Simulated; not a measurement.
## Pressure series in KBr

The parent structure is KBr in the rock salt structure (space group Fm-3m, No. 225; a = 6.6082 Å).

Cell and atoms are relaxed at each pressure.

The values are results of r2SCAN, no SOC, not measurements.

Before the change:

| Property | Result |
|---|---|
| Band gap | 5.07 eV |

Q: The aim is a band gap between 4.35 eV and 4.72 eV. Which of these changes reaches it?
A. pressure 5 GPa
B. pressure −2 GPa
C. pressure 7.5 GPa

A: B, pressure −2 GPa. It gives 4.55 eV; pressure 5 GPa gives 5.70 eV; pressure 7.5 GPa gives 5.91 eV. Changes not listed may reach it too

Load acts through the strain it causes; cell and atoms are relaxed under it. No phonon test of stability was made. All values are for the rock salt structure; at 5 GPa and 7.5 GPa real KBr takes the CsCl structure, which was not computed.
